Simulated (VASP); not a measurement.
HfN: transverse stress against strain

HfN (rock salt, Fm-3m, 11.653 Å³/atom and stress up to 0.09 GPa in the relaxed cell, cube axes along x, y and z) under a strain ε along a cube axis (axis z), the other axes held. PBE in VASP (plane waves, PAW), 600 eV, 18×18×18 Γ-centred mesh, Methfessel-Paxton smearing 0.10 eV; ions are relaxed, or left where forces stay under 0.02 eV/Å, within the symmetry of each cell. Stress is positive for a compressed cell.

Here s stands for strain and y for stress xx.

| strain (%) | stress xx (GPa) |
|---|---|
| -3.00 | ? |
| -1.50 | 1.79 |
| -1.00 | 1.13 |
| -0.50 | 0.50 |
| 0.00 | -0.09 |
| 0.50 | -0.66 |
| 1.00 | -1.23 |
| 1.50 | -1.80 |

Fit y of the 7 rows that show it with a straight line. Means: s 0, y -0.051. About the means, the sum of products is -8.3250 and the sum of squares of s is 7.0000; the slope is their ratio. Least squares gives y = -0.051 - 1.1893·s. Residuals (row less fit): 0.057, -0.008, -0.044, -0.039, -0.014, 0.010, 0.035; standard error 0.041 (degrees of freedom: 5). The slope gives the elastic constant C12 = about 120 GPa.

Question: Estimate the missing y (s = -3.00); what did the run itself give?

Answer: y = -0.051 - 1.1893 × (-3.0) = 3.517 GPa. The calculation gives 3.68 GPa, 0.163 GPa above the prediction (3.0 % of the range of y with this row included). The row lies outside the fitted rows, so this is an extrapolation. From the scatter of the fitted rows alone, a prediction at this place has a standard error of 0.063 GPa, so the miss is 2.6 times that.

A polynomial of degree 2 through the 12 other runs of the series gives 3.77 there, nearer to the run than the straight line but above it. The residuals, positive at both ends and negative in the middle, show the same upward curvature, which the line leaves out. In a metal these values are sensitive to mesh and smearing; energies are taken to zero smearing, stresses follow the free energy. For HfN: the electron count is odd and the run is not spin-polarised, which forces a metal. Rows are the converged runs of the series near zero and its far end; series whose fitted rows scatter by over a few per cent of the range, as at a crossing or softening among them, aren't shown in this form, nor equations of state whose B0' disagrees with the runs' pressures. Most that stay on the fit to the last digits aren't either.
